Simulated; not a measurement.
Start of a relaxation of Al(As,N) alloy cell Al8As7N (zinc blende start), prepared with a machine-learned potential:

```xyz
16
Lattice="0.0000 5.5699 5.5699 5.5699 0.0000 5.5699 5.5699 5.5699 0.0000" Properties=species:S:1:pos:R:3 pbc="T T T"
Al     0.0282    -0.0282     0.0282
Al     3.0230     2.5469    -0.2380
Al     2.7568    -0.0282     2.7568
Al     5.5981     2.8132     2.7568
Al    -0.2380     2.5469     3.0230
Al     3.0230     5.8079     3.0230
Al     2.7568     2.8132     5.5981
Al     5.3319     5.8079     5.3319
As     1.3925     1.4787     1.3925
As     4.0912     4.1774     1.3925
As     4.1774     1.3925     4.1774
As     6.9624     4.1775     4.2637
As     1.3925     4.1775     4.0912
N      4.1775     6.9624     4.1775
As     4.2637     4.1774     6.9624
As     6.9624     6.8762     6.9624
```

All values below come from PBE (plane waves to 420 eV, PAW). Spin–orbit coupling is left out. Its k-point mesh 4×4×4, Fermi–Dirac width 0.01 eV.

Held fixed: nothing of the cell; free forces relaxed under 0.03 eV/Å.

Question: What does it relax into, and how much energy is released?

Answer: The energy falls by 0.299 eV, and the end has space group F-43m, which the start had and the run cannot lower.

```xyz
16
Lattice="0.0000 5.5576 5.5576 5.5576 0.0000 5.5576 5.5576 5.5576 0.0000" Properties=species:S:1:pos:R:3 pbc="T T T"
Al     0.0132    -0.0132     0.0132
Al     2.9648     2.5928    -0.1860
Al     2.7656    -0.0132     2.7656
Al     5.5707     2.7919     2.7656
Al    -0.1860     2.5928     2.9648
Al     2.9648     5.7436     2.9648
Al     2.7656     2.7919     5.5707
Al     5.3716     5.7436     5.3716
As     1.3894     1.4218     1.3894
As     4.1357     4.1682     1.3894
As     4.1682     1.3894     4.1682
As     6.9470     4.1682     4.2006
As     1.3894     4.1682     4.1357
N      4.1682     6.9470     4.1682
As     4.2006     4.1682     6.9470
As     6.9470     6.9145     6.9470
```
